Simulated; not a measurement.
# A computed series for CsSnI3: response to strain

The reference is CsSnI3 in the cubic perovskite structure (space group Pm-3m, No. 221; a = 6.131 Å). Axes: x, y, z lie along the cube axes.

Strains are applied to the cell and any free atomic positions relax.

Method: PBEsol (PAW, spin-orbit coupling left out).

Notes on the quantities. energy relative to the base: free energy F; pressure: mean of the normal stresses, compression positive.

```
case                            volume per atom  energy relative to the base   pressure
------------------------------  ---------------  ---------------------------  ---------
base                                   46.08 Å³                   0 meV/atom   0.0 kbar
uniaxial strain ε_zz = +0.60 %         46.36 Å³                +0.2 meV/atom  -1.0 kbar
uniaxial strain ε_zz = +1.20 %         46.63 Å³                +0.9 meV/atom  -2.0 kbar
uniaxial strain ε_zz = +1.80 %         46.91 Å³                +1.9 meV/atom  -2.9 kbar
uniaxial strain ε_zz = +2.40 %         47.19 Å³                +3.3 meV/atom  -3.8 kbar
uniaxial strain ε_zz = +3.00 %         47.46 Å³                +5.1 meV/atom  -4.6 kbar
```

No phonon test of stability was made. Many cubic perovskites are stable only at high temperature; tilts and polar distortions were not tested.
